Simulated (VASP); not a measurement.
# CaO: energy against volume

CaO (rock salt, Fm-3m, 13.911 Å³/atom and stress up to 0.18 GPa in the unstrained cell, which was set and not relaxed, cube axes along x, y and z) under an equal strain ε along all three axes. r2SCAN in VASP (plane waves, PAW), 600 eV, 12×12×12 Γ-centred mesh, Gaussian smearing 0.05 eV; ions are relaxed, or left where forces stay under 0.02 eV/Å, within the symmetry of each cell.

Here V stands for volume and E for E less E0.

| volume (Å³/atom) | E less E0 (meV/atom) | pressure (GPa) |
|---|---|---|
| 13.093 | 20.01 | 7.86 |
| 13.294 | 11.17 | 5.64 |
| 13.497 | 4.96 | 3.57 |
| 13.703 | 1.28 | 1.62 |
| 13.911 | 0.00 | -0.18 |
| 14.120 | 1.00 | -1.86 |
| 14.332 | 4.16 | -3.43 |
| 14.546 | 9.38 | -4.88 |
| 14.762 | 16.60 | -6.15 |
| 15.200 | ? | ? |

Question: Using the third-order Birch-Murnaghan form, a cubic in V^(-2/3), estimate the missing E at V = 15.200 from the other rows, showing the fit.

Answer: With u = V^(-2/3) - 0.173, the rows have u = 0.007014, 0.005195, 0.003404, 0.001632, -0.000113, -0.001824, -0.003516, -0.005182, -0.006823. Least squares gives E = 0.006 + 155.13·u + 381681·u² + 394680·u³. Residuals (row less fit): 0.002, 0.002, -0.012, 0.003, 0.007, 0.010, -0.002, -0.017, 0.009; standard error 0.012 (degrees of freedom: 5). Its minimum lies at u = -0.000203, so V0 = (0.172797)^(-3/2) = 13.92. There d²E/du² = 762900, so B0 = (4/9) × 13.92^(-7/3) × 762900 × 0.160218 = 117 GPa (the last factor turns the table's units into GPa). At the withheld row, u = -0.010031, so E = 0.006 + 155.13 × (-0.010031) + 381681 × (-0.010031)² + 394680 × (-0.010031)³ = 36.457 meV/atom. The calculation gives 36.44 meV/atom, 0.017 meV/atom below the prediction (0.0 % of the range of E in the table). The row lies outside the fitted rows, so this is an extrapolation. From the scatter of the fitted rows alone, a prediction at this place has a standard error of 0.046 meV/atom, so the miss is 0.4 times that.

Other structures, which can take over under pressure, weren't tried. The same form fitted to the pressure column gives B0' = 4.6. Rows are the converged runs of the series near zero and its far end; series whose fitted rows scatter by over a few per cent of the range, as at a crossing or softening among them, aren't shown in this form.
